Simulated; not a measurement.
# Pulling apart hcp Lu on a (0001) plane

A periodic column of 6 atoms of hcp Lu on a (0001) plane, 16.4 Å high with a cross-section of 10.65 Å², is opened rigidly by δ between two planes (Lu and Lu) that lie 2.73 Å apart in the crystal; no atom relaxes. E is the energy per area over the closed crystal. It reaches 2.13 J/m² at δ = 3.5 Å and 2.308 J/m² at 7 Å, which is taken as W, the work of separation into unrelaxed faces. Rose's binding relation, made for metals, has E = W·[1 - (1 + t)·exp(-t)] with t = δ/λ, so each row gives a t, and t should be a line through zero in δ. At large t a small error in W moves t much: 1 % in W is about 0.05 at t = 3. Level of theory: PBE (plane waves to 420 eV, PAW). All rows share a 14×14×3 k mesh and Fermi-Dirac smearing of 0.1 eV (energies taken to zero smearing), without spin polarisation or spin-orbit coupling.

```csv
δ (Å),t,E (J/m²)
0.30,0.36,0.116
0.45,0.52,0.222
0.60,0.67,0.338
0.80,0.87,0.504
1.00,1.09,0.682
1.70,?,?
```

Fit t of the 5 rows that show it with a straight line. With u = δ - 0.63, the rows have u = -0.33000, -0.18000, -0.03000, 0.17000, 0.37000. Means: u 0, t 0.702. About the means, the sum of products is 0.31870 and the sum of squares of u is 0.30800; the slope is their ratio. Least squares gives t = 0.702 + 1.035·u. Residuals (row less fit): 0.000, 0.004, -0.001, -0.008, 0.005; standard error 0.006 (degrees of freedom: 3). The slope gives λ = 0.97 Å, and the line's value at δ = 0 is 0.05, where the relation has zero. The relation's largest opening stress is W/(e·λ) = 2.308/(2.718 × 0.97) × 10 = 9 GPa; the steepest step between computed openings has 9 GPa.

### Question
Estimate the missing t (δ = 1.70); what did the run itself give?

### Answer
u = 1.07000, so t = 0.702 + 1.035 × 1.07000 = 1.809. The calculation gives 1.87, 0.061 above the prediction (4.0 % of the range of t in the table). The row lies outside the fitted rows, so this is an extrapolation.

 Openings of 0.15, 1.3, 2.2 and 2.8 Å were run too and aren't shown. Only series are tabulated where E rises all the way to W of 0.6 J/m² or more and the shown t lie near a line through zero, so the table doesn't show how often the relation holds.

In energy, the predicted t means E = 2.308 × [1 - (1 + 1.81)·exp(-1.81)] = 1.25 J/m², against 1.29 J/m² from the run.

Each row is one calculation, so residuals can be the form's limits or numerical noise.
